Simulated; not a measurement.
PBE against r2SCAN: LiTaO3, uniaxial strain ε_xx = −0.55 %

Base system: LiTaO$_{3}$ (space group R3c, No. 161).

```
CELL_PARAMETERS angstrom
      2.59590     1.49875     4.64067
     -2.59590     1.49875     4.64067
      0.00000    -2.99749     4.64067
ATOMIC_POSITIONS crystal
  Li 0.70567 0.70567 0.70567
  Li 0.20567 0.20567 0.20567
  Ta 0.98777 0.98777 0.98777
  Ta 0.48777 0.48777 0.48777
  O  0.62568 0.86923 0.26136
  O  0.86923 0.26136 0.62568
  O  0.26136 0.62568 0.86923
  O  0.76136 0.36923 0.12568
  O  0.36923 0.12568 0.76136
  O  0.12568 0.76136 0.36923
```

Cartesian axes are those of the cell as printed.

(Cell as relaxed with PBE.)

Levels (PAW): PBE (420 eV, no spin-orbit coupling); r2SCAN (500 eV, spin-orbit coupling left out).

Each level relaxes its own structure.

```tsv
base	PBE	r2SCAN
volume per atom	10.83 Å³	10.51 Å³
lattice parameter a	5.192 Å	5.137 Å
```

Modification: the cell is compressed by 0.55 % along x with no lateral relaxation; the atoms relax in the strained cell.

| quantity | PBE | r2SCAN |
|---|---|---|
| shortest interatomic distance | 1.919 Å | … |
| pressure (mean of the normal stresses, compression positive) | 0.64 GPa | … |
| energy relative to the base (free energy F) | +0.2 meV/atom | … |

Task: Given the PBE results, estimate those of r2SCAN.

Result: 
- shortest interatomic distance, r2SCAN: 1.908 Å
- pressure (mean of the normal stresses, compression positive), r2SCAN: 0.71 GPa
- energy relative to the base (free energy F), r2SCAN: +0.2 meV/atom

PBE's shortest interatomic distance lies 0.0118 Å above r2SCAN's (0.6 %); PBE's pressure lies 0.078 GPa below r2SCAN's; the two agree on the energy relative to the base. Neither level is exact; r2SCAN is the comparison here, not a measurement.

No phonon test of stability was made.
